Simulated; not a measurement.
A structure of WTe2 on PtS2 (PtS2 octahedral (1T); WTe2 trigonal-prismatic (1H), a metastable form; layers strained to one cell) off equilibrium:

```yaml
crystal:
  lattice:
    - [3.54132, 0.00000, 0.00000]
    - [-1.77066, 3.06688, 0.00000]
    - [0.00000, 0.00000, 27.18000]
  atoms:
    - { symbol: S, position: [0.66667, 0.33333, 0.33113] }
    - { symbol: Pt, position: [0.00000, 0.00000, 0.37638] }
    - { symbol: S, position: [0.33333, 0.66667, 0.42163] }
    - { symbol: Te, position: [0.00000, 0.00000, 0.53569] }
    - { symbol: W, position: [0.66667, 0.33333, 0.60228] }
    - { symbol: Te, position: [0.00000, 0.00000, 0.66887] }
```

These are PBE+D3(BJ) (plane waves to 420 eV, PAW) values and carry that method's errors. No spin–orbit coupling. Its k-point mesh 9×9×1, Fermi–Dirac width 0.01 eV. A dipole correction is on.

Problem. What forces act on the atoms (eV/Å, in the order given)?

Solution. 
```json
[
 {"atom": "S1", "Fx": "0.000", "Fy": "0.000", "Fz": "-0.164"},
 {"atom": "Pt2", "Fx": "0.000", "Fy": "0.000", "Fz": "0.048"},
 {"atom": "S3", "Fx": "0.000", "Fy": "0.000", "Fz": "0.167"},
 {"atom": "Te4", "Fx": "0.000", "Fy": "0.000", "Fz": "-0.022"},
 {"atom": "W5", "Fx": "0.000", "Fy": "0.000", "Fz": "-0.045"},
 {"atom": "Te6", "Fx": "0.000", "Fy": "0.000", "Fz": "0.016"}
]
```
